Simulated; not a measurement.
**A computed series for BeTe: response to strain**

The reference is BeTe in the zinc blende structure (space group F-43m, No. 216).

```
CELL_PARAMETERS angstrom
      0.00000     2.83188     2.83188
      2.83188     0.00000     2.83188
      2.83188     2.83188     0.00000
ATOMIC_POSITIONS crystal
  Te 0.75000 0.75000 0.75000
  Be 0.00000 0.00000 0.00000
```

Cartesian axes are those of the cell as printed.

Strains are applied to the cell and any free atomic positions relax; under stress the whole cell relaxes.

Method: PBE (plane waves to 420 eV, PAW, spin-orbit coupling left out), earlier PAW set.

Candidates:
(a) isotropic strain +2.63 %
(b) uniaxial stress, 2 GPa tension along z
(c) isotropic strain −1.33 %
(d) uniaxial stress, 8 GPa compression along x

Notes on the quantities. energy relative to the base: free energy F.

**Question.** Order them by energy relative to the base, highest first.

**Answer.** (d) uniaxial stress, 8 GPa compression along x (+92 meV/atom), (a) isotropic strain +2.63 % (+23 meV/atom), (c) isotropic strain −1.33 % (+6.7 meV/atom), (b) uniaxial stress, 2 GPa tension along z (+3.6 meV/atom)

Beyond what the load breaks, stability against distortions was not tested.

The program is a first-principles code.
